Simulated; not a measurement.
**Effect of uniaxial strain ε_xx = +2.50 % on CuAu**

The parent structure is CuAu (space group P4/mmm, No. 123; a = 2.8694 Å, c = 3.6452 Å; relaxed with 0.1 eV smearing). Axes: x, y, z lie along a, b, c of the conventional cell.

Perturbation: uniaxial strain ε_xx = +2.50 %, all other strain components held at zero, atoms relaxed at fixed cell.

Computed with PBE/PAW, no spin-orbit coupling. Settings: 20×20×16 k-points, 0.1 eV Fermi–Dirac smearing.

The volume per atom increases by 0.375 Å³ (15.01 Å³ → 15.38 Å³) and the shortest interatomic distance goes up by 1.9 pm to 274.6 pm. The energy grows by 4.4 meV/atom and the pressure (mean of the normal stresses, compression positive) goes from zero to -3.2 GPa. The band gap remains zero and the stress (xx, yy, zz, yz, xz, xy; compression positive) amounts to (-3.6, -2.9, -3.2, 0.0, 0.0, 0.0) GPa.

Final structure:

```xyz
2
Lattice="2.9411 0.0000 0.0000 0.0000 2.8694 0.0000 0.0000 0.0000 3.6452" Properties=species:S:1:pos:R:3 pbc="T T T"
Cu     0.0000     0.0000     0.0000
Au     1.4706     1.4347     1.8226
```

Cost of the whole job for the changed cell (relaxation, final SCF and bands): roughly 70 core-seconds.

Stability against distortions was not tested. The final runs are not spin-polarised.
